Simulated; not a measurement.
A self-consistent single point of P (Cm, 4 atoms in the cell) with the unnamed code.

Method: PBE (plane waves, PAW; the unnamed code).

```
CELL_PARAMETERS angstrom
      1.64672    -5.21380     0.00000
      1.64672     5.21380     0.00000
      0.00000     0.00000     4.35810
ATOMIC_POSITIONS crystal
  P  0.10170 0.89830 0.93087
  P  0.39830 0.60170 0.41940
  P  0.60170 0.39830 0.58060
  P  0.89830 0.10170 0.08060
```

Reference input (self-consistent single point, DFT, PBE, plane waves, default PAW files): basis.ecutwfc = 420 eV; kpoints.mp_grid.grid = 8 8 6; hamiltonian.xc = pbe; hamiltonian.pseudopotentials = {kind: paw} (the program's default PAW files); scf.occupations.method = fermi_dirac; scf.occupations.width = 0.05 eV. This run's input differs from it in these lines:

Unnamed-code input:
```diff
@@ -11,3 +11,3 @@
 basis:
-  ecutwfc: 420.0
+  ecutwfc: 210.0
 kpoints:
```

Log, with long lists cut:

```
SCF iter   1: F=—  HF=-3020.757779 eV  |F-HF|=—  |Δ(HF+E_count)|=         —  Δρ=8.90e-3  dr2=2.10e-2  ethr=1.77e-3  ⟨swp⟩=6.5  Hψ=11011  notcnv=0
all-band conjugate gradients solve this SCF's bands
preconditioner: auto → Kerker (q_TF=auto, 2.190 Å⁻¹)
SCF iter   2: F=—  HF=-3020.770619 eV  |F-HF|=—  |Δ(HF+E_count)|=   1.28e-2  Δρ=4.91e-3  dr2=7.26e-3  ethr=1.05e-4  ⟨swp⟩=2.2  Hψ=3195  notcnv=0
SCF iter   3: F=—  HF=-3020.775411 eV  |F-HF|=—  |Δ(HF+E_count)|=   4.79e-3  Δρ=3.66e-4  dr2=1.61e-4  ethr=3.63e-5  ⟨swp⟩=2.6  Hψ=2785  notcnv=0
SCF iter   4: F=—  HF=-3020.775395 eV  |F-HF|=—  |Δ(HF+E_count)|=   1.61e-5  Δρ=1.62e-4  dr2=3.53e-5  ethr=8.07e-7  ⟨swp⟩=2.6  Hψ=2414  notcnv=0
SCF iter   5: F=—  HF=-3020.775554 eV  |F-HF|=—  |Δ(HF+E_count)|=   1.59e-4  Δρ=3.66e-5  dr2=1.78e-6  ethr=1.77e-7  ⟨swp⟩=2.2  Hψ=2385  notcnv=0
SCF iter   6: F=-3020.775555 eV  HF=-3020.775555 eV  |F-HF|=6.79e-9  |Δ(HF+E_count)|=   1.79e-7  Δρ=5.70e-6  dr2=2.24e-8  ethr=5.00e-10  ⟨swp⟩=5.6  Hψ=9913  notcnv=0
SCF 1 converged in 6 iterations: F = -3020.775555 eV  dr2 = 2.24e-8
Free energy (F): -3020.775555 eV
Internal energy: -3020.773767 eV  (E = F + TS)
E sigma→0 (E₀):  -3020.774661 eV
Entropy (-TS):   -0.001787 eV (-0.447 meV/atom)
Fermi energy:    7.905631 eV
--- Forces (eV/Å), atoms counted from 1 ---
  atom   1  P     -0.00000000    -0.21561818    -0.59539991
  atom   2  P      0.00000000     0.21229255     0.17407498
  atom   3  P      0.00000000    -0.21006397     0.44664964
  atom   4  P      0.00000000     0.21337987    -0.02532780
--- Stress (GPa, compression-positive) ---
        2.726546       0.000000       0.000000
        0.000000       4.005048       0.639816
        0.000000       0.639815       1.203773
  P = ⅓ Tr σ = 2.6451 GPa (26.451 kbar)
  The stress holds the Pulay correction. Without it, at fixed plane waves, as pw.x and ABINIT print it: P = -10.0229 GPa
```

The run converged in 6 iterations. Against the reference run the free energy goes up by 462 meV/atom, the pressure goes from 2.99 to 2.65 GPa and the largest force goes from 0.561 to 0.633 eV/Å.

The starting cell has typed, rounded lattice constants, without a prior relaxation at this level. Its lattice was rescaled by up to half a per cent. One atom was moved a little off its site on purpose. The unnamed code's pressure includes its estimate of the finite-basis (Pulay) stress. Without the estimate this run gives -10.02 GPa. The cutoff lies below the one recommended for these files.
